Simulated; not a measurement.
Response to strain in NbP

The parent structure is NbP (space group I4_1md, No. 109; relaxed with 0.1 eV smearing).

```
NbP
1.0
   -1.67345     1.67345     5.71498
    1.67345    -1.67345     5.71498
    1.67345     1.67345    -5.71498
Nb P
2 2
Direct
  0.99930   0.99930   0.00000
  0.74930   0.24930   0.50000
  0.41670   0.41670   0.00000
  0.16670   0.66670   0.50000
```

Cartesian axes are those of the cell as printed.

Strains are applied to the cell and any free atomic positions relax; under biaxial strain the out-of-plane vector relaxes too.

The values are results of Kohn–Sham DFT with the PBE functional, run with PAW and 420 eV plane waves, scalar-relativistic without spin-orbit coupling, not measurements.

Notes on the quantities. energy relative to the base: free energy F; pressure: mean of the normal stresses, compression positive.

```csv
variant,energy relative to the base,pressure,shortest interatomic distance
base,0 meV/atom,0.0 GPa,2.542 Å
"biaxial strain −2.13 %, plane normal [001], relaxed out of plane",+17 meV/atom,5.3 GPa,2.518 Å
"biaxial strain +0.72 %, plane normal [001], relaxed out of plane",+1.9 meV/atom,-1.7 GPa,2.546 Å
"biaxial strain +2.27 %, plane normal [001], relaxed out of plane",+18 meV/atom,-5.3 GPa,2.554 Å
isotropic strain −2.67 %,+66 meV/atom,18.3 GPa,2.476 Å
isotropic strain −1.96 %,+35 meV/atom,12.8 GPa,2.494 Å
isotropic strain +0.67 %,+3.7 meV/atom,-3.6 GPa,2.558 Å
uniaxial strain ε_xx = +5.76 %,+49 meV/atom,-9.7 GPa,2.564 Å
uniaxial strain ε_zz = +1.17 %,+1.8 meV/atom,-1.9 GPa,2.554 Å
uniaxial strain ε_zz = +1.92 %,+4.7 meV/atom,-3.1 GPa,2.559 Å
```

Stability against distortions was not tested. The final runs are not spin-polarised.
